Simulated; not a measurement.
Take Zn in the hcp (Mg type) structure (space group P6_3/mmc, No. 194; a = 2.6358 Å, c = 4.6573 Å) as the base.

Computed with PBEsol (plane waves to 420 eV, PAW, without spin-orbit coupling, 20×20×10 k-mesh, Fermi-Dirac smearing of 0.05 eV). The base c/a ratio comes out well below that of real zinc. The energy is very flat along c/a, so the ratio and its change under pressure are sensitive to the functional and the k-mesh.

Base values:

* **Lattice parameter a**: 2.636 Å
* **c/a ratio**: 1.767

Modification: a hydrostatic pressure of 10 GPa.

### Question
What happens to the lattice parameter a and c/a ratio?

### Answer
The lattice parameter a drops by 0.057 Å to 2.579 Å; the c/a ratio decreases by 0.0404, from 1.767 to 1.726.

Load acts through the strain it causes; cell and atoms are relaxed under it. Whether these cells are dynamically stable was not tested. Competing high-pressure phases were not computed.

The program is an electronic-structure code.
